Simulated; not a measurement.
## β-phase InSe (model structure)

Computed with PBE-D4 (plane waves, PAW).

Cell: relaxed at this level.

- interlayer binding energy = 18.4 meV/Å²
- layer repeat distance = 8.366 Å
- gap between the layers = 2.997 Å

Note: the relaxation could raise the start's symmetry but not lower it, so the cell can be a saddle point.

Spin–orbit coupling is not included.

Computed values are for the static lattice.

It cost around 6 core-minutes (rough) of CPU time.

A model structure was made by putting elements into a prototype or built by hand; it is no filed structure, need not be a known phase, and can be a saddle point held by its symmetry.
